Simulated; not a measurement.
A periodic model of amorphous germanium selenide (Ge27Se27):

```
GeSe
1.0
   11.33707    -0.45008    -0.27448
   -0.45008    11.99595     0.20261
   -0.27448     0.20261    11.05398
Ge Se
27 27
Cartesian
  1.25125   4.00187   5.07657
  5.50513  -0.08730   1.30879
  6.08776   6.06606   4.29614
  7.96833   1.28379   5.50189
 10.91389   7.91289   1.67917
  0.96920  10.89924   7.20682
  3.63688   4.21068  10.28984
  4.25801   5.33505   7.89810
  5.55155   4.26744   5.99544
  5.66764   8.15645   5.76370
  8.40009   8.12517   2.57151
  1.37861   8.08506   5.70892
 10.97886   2.52472   1.59853
  1.72014  10.43699  10.44194
  4.61875   2.99944   3.94813
 10.03862   8.17210   9.27349
  3.11718  10.42067   3.33493
  5.74745   5.10216   1.84350
 10.34657   6.04160   5.50518
  9.90445   1.28326   9.16787
  8.06697   0.00728  10.49527
  4.72514  10.98241   9.06516
  8.63235   5.19590  10.77515
  9.50756   4.10245   8.37460
  7.57890  11.11891   7.24715
  0.57147   2.33300  10.90941
  1.86270   0.50472   3.23268
  2.59394   1.97482   5.26815
  3.67210   9.73986   5.71448
  4.16106   9.64531   0.24320
  3.81944   6.00323   0.67848
  7.75114   9.37923   5.56434
 10.02281  11.54662   7.66019
  8.53612   5.86751   3.80810
  2.69292   5.84840   5.85145
  7.17530   9.91013   9.41392
  7.42708  11.04098   1.87094
  2.47250   0.33804   8.79857
  8.66722   3.11542   1.32987
  1.24832   4.14141   9.47738
  5.86071   0.90427   4.24476
  5.18497   7.56841   8.07766
  1.74882   8.19949   3.19763
 10.83268   0.57263   3.02904
  1.17255   8.76929   8.71432
  0.07529  10.51391   0.81095
  7.44936   6.87091   0.60365
  5.92499   1.17054  10.01255
  2.85808   1.48361   1.18283
  7.29234   3.01552   7.25279
 -0.15525   6.58314   0.22402
 10.40277   3.51310   5.79314
  9.00239   6.52100   7.53143
  0.96960   4.77872   2.85850
```

Calculation: PBE, scalar-relativistic without spin-orbit coupling, PAW (unnamed code default set, large-core Se) (plane waves to 420 eV). Neutral PBE cell, which sets geometry, pressure and energy: sampling: a 2×2×2 Γ-centred mesh; Fermi-Dirac width 0.05 eV; no spin polarisation.

The cell was made by melting and quenching with the CHGNet potential and then relaxed with DFT. The hot cell started wider than the set density and was brought back towards it in steps. It is the lowest in DFT energy of 4 quenches. It is a model cell: composition and starting density were chosen by hand, and all elements were melted together. No dispersion term was used. The quench was far faster than any real one, so the model tends to hold more defects than a real film. One small periodic cell is one sample of the glass; other quenches scatter about these values. The volume was held where the preparation left it and the shape relaxed.

Q: Give the pressure, the energy against reference phases and the spacing of the highest filled and lowest empty levels.

A: 
```yaml
Pressure on a 2×2×2 Γ-centred mesh: 5.5 kbar
Largest force and stress component on that mesh (the relaxation ran on one k-point at (1/4, 1/4, 1/4)): 0.11 eV/Å and 0.6 GPa
Energy relative to GeSe (Pnma) (lowest mix at this level among the phases computed, not always the ambient ones): 0.110 eV/atom
Gap on a 2×2×2 Γ-centred mesh (PBE): 0.61 eV
Gap at the zone centre (PBE): 0.75 eV
Distance between the nearest levels spread over more than a fifth of the atoms or a third of the atoms of their main element (six at least) (PBE, zone centre): 0.75 eV
```

Q: At PBE and the zone centre, how localised are the states just below and above the Fermi level (participation number: the atoms over which a state spreads)?

A: The highest filled state is spread over 28.1 atoms' worth, largest on Ge20, with weights by element (charge in smoothed Voronoi cells) Se 0.55, Ge 0.45. The lowest empty state is spread over 33.6 atoms' worth, largest on Ge17, with weights by element (charge in smoothed Voronoi cells) Ge 0.54, Se 0.46.

Bonds are counted up to Ge-Ge 2.85 Å, Ge-Se 2.90 Å, Se-Se 2.76 Å.

Added carriers, by PBE, scalar-relativistic without spin-orbit coupling, PAW (unnamed code default set, large-core Se) on one k-point at (1/4, 1/4, 1/4). Charged cells keep the cell fixed and stand in a uniform background, with no image correction, at a width of 0.01 eV; where the count is odd the moment is locked at 1 μB, unless the neutral cell bore moments. Each starts from the undistorted neutral geometry alone. PBE's self-interaction favours spread-out carriers, so it can miss traps that a hybrid finds.

Q: What happens at PBE when the cell takes an extra electron and the atoms relax?

A: Relaxation lowers the charged cell by 0.08 eV. The largest moves are Se29 0.14 Å, Ge12 0.09 Å, Se44 0.09 Å, Ge18 0.09 Å. The level that holds the added charge spreads over 30.7 atoms' worth, most on Ge10 (weight 0.08): a carrier spread over the cell. No bond crosses its cut-off with a change of over 0.15 Å. Made neutral again at that geometry, the cell lies +0.09 eV from the neutral start.

Q: What happens at PBE when the cell takes a hole and the atoms relax?

A: Relaxation lowers the charged cell by 0.06 eV. The largest moves are Se33 0.21 Å, Se47 0.16 Å, Ge23 0.14 Å, Ge24 0.13 Å. The level that was emptied spreads over 31.0 atoms' worth, most on Ge20 (weight 0.08): a carrier spread over the cell. No bond crosses its cut-off with a change of over 0.15 Å. Made neutral again at that geometry, the cell lies +0.09 eV from the neutral start.
